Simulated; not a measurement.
Consider this model of amorphous germanium telluride (Ge$_{16}$Te$_{32}$).

```
GeTe2
1.0
   10.79628    -0.89441    -0.69186
   -0.89441    11.59889    -1.05810
   -0.69186    -1.05810    11.12436
Ge Te
16 32
Cartesian
  8.00426   2.79117   4.35928
  0.42719   8.31746  -0.28043
  2.56110  -0.16659  10.62438
  6.82631   7.74086  -1.03534
  5.09478   2.20832   6.63327
  7.13803  10.24452   1.95346
  4.70086   6.40434   7.69492
 -0.07607   3.54903  10.12692
  1.25203   9.97870   3.06876
  1.29480   3.76392   6.43268
  5.29380   2.44558   2.42058
 -0.41179  10.42733   7.18890
  0.04287   3.20366   3.11128
  0.88299   6.40303   6.57658
  5.93539  10.07674   5.41674
  4.43886   7.75938   1.69408
  3.29836   6.57410   5.19818
  6.23477   7.85175   3.72599
  8.67310   3.97689  -0.71322
 -0.43929  10.66487   0.92976
  6.58521   4.58823   6.09563
  1.96344   3.78791   1.32075
  5.03192   9.74223   0.07300
  4.75551   9.18197   7.72913
  9.51675   1.99543   6.56399
  3.54724   3.59000   4.37927
 -0.14020   0.77135  10.46502
  7.37399   9.04330   9.20557
  2.41821   5.92839   9.23454
  1.43611   1.45502   4.81577
  8.27573   7.74714   6.77826
  1.76758   7.43809   2.12257
 -0.66160   5.63928   4.17379
  5.82094   1.86770  -0.36078
  2.83902   3.07842   8.57049
  9.72949  -0.73284   5.48234
  8.64669   1.23134   1.40216
  6.12480   0.66136   4.41822
  2.96293   0.30919   7.57498
  8.62928   7.34492   1.03639
  3.30881   0.39752   2.17516
  7.12671   4.88648   2.16884
  8.34250   5.06743   8.33634
  1.32998   8.86767   8.85377
  3.09277   9.52335   5.14595
 -0.69618   8.91585   4.81102
  5.00478   5.51249   0.30148
  7.11025   0.91625   8.34492
```

Level of theory: PBE-D3(BJ), scalar-relativistic without spin-orbit coupling, PAW (unnamed code default set, large-core Te) (plane waves to 420 eV). Neutral PBE cell, which sets pressure, energy and gap at a geometry relaxed on one k-point: sampling: a 2×2×2 Γ-centred mesh; Fermi-Dirac width 0.05 eV; no spin polarisation.

It comes from a melt-quench run on a machine-learned potential (CHGNet), relaxed afterwards by DFT. The hot cell started wider than the set density and was brought back towards it in steps. It is the lowest in DFT energy of 4 quenches. It is a model cell: composition and starting density were chosen by hand, and all elements were melted together. The geometry includes D3(BJ) dispersion. Its density started from a set value of 5.67 and ended at 6.38 g/cm³ in the relaxation on one k-point, which is too coarse a sampling to fix the density of this cell. Cooling (nominally 84 K/ps over its main leg) ran many orders faster than in experiment, which tends to leave more defects and strain. One small periodic cell is one sample of the glass; other quenches scatter about these values. Volume and shape were free in the relaxation.

Give the pressure, the energy against reference phases and the spacing of the highest filled and lowest empty levels.


| Item | Result |
|---|---|
| Pressure on a 2×2×2 Γ-centred mesh | 0.77 GPa |
| Largest force and stress component on that mesh (the relaxation ran on one k-point at (1/4, 1/4, 1/4)) | 0.50 eV/Å and 1.1 GPa |
| Energy on that mesh, without relaxing the glass on it (which would lower the value), relative to rhombohedral GeTe + trigonal Te (lowest mix at this level among the phases computed, not always the ambient ones) | 0.164 eV/atom |
| Gap on a 2×2×2 Γ-centred mesh (PBE) | within the smearing (under twice its width) |

At PBE and the zone centre, how localised are the states just below and above the Fermi level (participation number: the atoms over which a state spreads)?

The highest filled state is spread over 30.2 atoms' worth, largest on Te22, with weights by element (charge in smoothed Voronoi cells) Te 0.74, Ge 0.26. The lowest empty state is spread over 30.1 atoms' worth, largest on Te27, with weights by element (charge in smoothed Voronoi cells) Te 0.75, Ge 0.25.

The levels at the Fermi energy are partly filled. On the one k-point of the relaxation, (1/4, 1/4, 1/4), the same cell has a gap of 0.39 eV, so the spacing depends strongly on the sampling, and relaxing on the denser mesh could change it. A closed spacing in one fast-quenched cell at PBE doesn't show the material to be a metal.

Cut-offs for bonds: Ge-Ge 2.85 Å, Ge-Te 3.18 Å, Te-Te 3.28 Å.

A PBE run on the one k-point at (1/4, 1/4, 1/4), started with 1 μB on atoms that lack a bond or may hold spare charge, lost its moments; other starts weren't tried.
